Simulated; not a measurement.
Take ZnO in the wurtzite structure (space group P6_3mc, No. 186; a = 3.2799 Å, c = 5.2941 Å) as the base.

The other end (x = 1) is ZnS in the wurtzite structure (space group P6_3mc, No. 186): 20.19 Å³/atom, gap 2.07 eV.

Calculations: DFT with PBE, PAW potentials and a 420 eV plane-wave cutoff, without spin-orbit coupling, earlier PAW set.

Base values:

- Valence-band top at Γ = 0.00, 0.00, -0.08 eV
- Band gap = 0.74 eV

Modification: a fraction x = 0.833 of the O sites is given to S, ordered in a cell of 12 atoms (starting symmetry P31m) and fully relaxed.

Starting cell:

```
CELL_PARAMETERS angstrom
      0.00000     0.00000    -6.10156
     -5.67027    -3.27373     0.00000
      0.00000     6.54747     0.00000
ATOMIC_POSITIONS crystal
  Zn 0.99786 0.66667 0.00000
  Zn 0.99786 0.00000 0.66667
  Zn 0.99786 0.33333 0.33333
  Zn 0.49786 0.00000 0.33333
  Zn 0.49786 0.33333 0.00000
  Zn 0.49786 0.66667 0.66667
  S  0.37694 0.66667 0.00000
  O  0.37694 0.00000 0.66667
  S  0.37694 0.33333 0.33333
  S  0.87694 0.00000 0.33333
  S  0.87694 0.33333 0.00000
  S  0.87694 0.66667 0.66667
```

Problem. Estimate the effect on the valence-band top at Γ.

Solution. The valence-band top at Γ (three highest levels, from the VBM) changes from 0.00, 0.00, -0.08 eV to 0.00, 0.00, -0.22 eV.

Problem. How does this affect the mixing energy?

Solution. The mixing energy is +33 meV/atom.

Problem. Estimate the effect on the band gap.

Solution. The band gap goes up by 0.67 eV to 1.41 eV.

Each cell is one ordered arrangement of few atoms, which overstates ordering effects compared with a random alloy. No phonon test of stability was made.
